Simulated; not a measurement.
Short convergence ladders for Mn (P6_3/mmc, 2 atoms in the cell)

```yaml
crystal:
  lattice:
    - [2.49607, 0.00000, 0.00000]
    - [-1.24803, 2.16166, 0.00000]
    - [0.00000, 0.00000, 4.04633]
  atoms:
    - { symbol: Mn, position: [0.66667, 0.33333, 0.75000] }
    - { symbol: Mn, position: [0.33333, 0.66667, 0.25000] }
```

Base method: LDA (PW92), default PAW files made with PBE (plane waves).

Base settings: basis.ecutwfc = 420 eV; kpoints.mp_grid.grid = 15 15 8; hamiltonian.xc = lda; hamiltonian.pseudopotentials = {kind: paw} (the program's default PAW files); scf.occupations.method = gaussian; scf.occupations.width = 0.1 eV.

**Zone-centre phonons against the cutoff**

In this ladder: phonons.method = dfpt.

The mesh stays at the base's, so the ladder's end is converged at best in this setting alone.

Frequencies are those of the unrelaxed cell, without the LO-TO term of polar crystals.

Only quantities that move along the ladder and can be compared are tabulated.

```csv
basis.ecutwfc,highest zone-centre frequency (cm⁻¹)
210 eV,0.0
250 eV,148.3
295 eV,146.6
355 eV,142.2
420 eV,142.0
505 eV,142.0
630 eV,142.0
```

The 0.0 at 210 eV is no optical frequency: at this too low cutoff no optical mode comes out with a real frequency above zero, and the acoustic modes' zero is the highest left.

Coarsest basis.ecutwfc that holds the highest zone-centre frequency within 1 cm⁻¹ of the last step, with all finer ones: 355 eV; the step before is off by 4.6 cm⁻¹.

**The force threshold of a relaxation**

On Mn (P-3m1, 2 atoms in the cell): one atom moved by 0.15 angstrom.

In this ladder: relax = atoms.

The mesh stays at the base's, so the ladder's end is converged at best in this setting alone.

Only quantities that move along the ladder and can be compared are tabulated.

| relax.f_tol | free energy less the last step's (meV/atom) | largest force left (eV/Å) | relaxation steps |
|---|---|---|---|
| 0.2 eV/Å | 0.46 | 0.0676 | 5 |
| 0.1 eV/Å | 0.58 | 0.0777 | 5 |
| 0.05 eV/Å | 0.02 | 0.0111 | 12 |
| 0.03 eV/Å | 0.03 | 0.0125 | 12 |
| 0.02 eV/Å | 0.03 | 0.0135 | 12 |
| 0.01 eV/Å | 0.00 | 0.0004 | 5 |
| 0.005 eV/Å | 0.00 | 0.0003 | 5 |
| 0.002 eV/Å | 0.00 | 0.0003 | 6 |
| 0.001 eV/Å | 0.00 | 0.0003 | 6 |

The step counts and the forces left don't follow the threshold in order (12 steps at 0.02 eV/Å, 5 at 0.01 eV/Å): the runs took different paths, so the counts are no measure of what a tighter threshold costs.

Coarsest relax.f_tol that holds the largest force left within 0.005 eV/Å of the last step, with all finer ones: 0.01 eV/Å; the step before is off by 0.013 eV/Å.

Coarsest relax.f_tol that holds the free energy within 0.2 meV/atom of the last step, with all finer ones: 0.05 eV/Å; the step before is off by 0.58 meV/atom.

On the base run: the starting cell comes from a database of computed structures (which also holds hypothetical and non-ambient phases and stackings), without a prior relaxation at this level. Its lattice was rescaled by up to half a per cent. Spin polarisation is off, so the results are those of a non-magnetic hcp model; manganese's stable phase at ambient conditions is α-Mn. In the base run, with a pressure of about -23 GPa the cell is away from its equilibrium volume at this level.

Keys are those of the program.
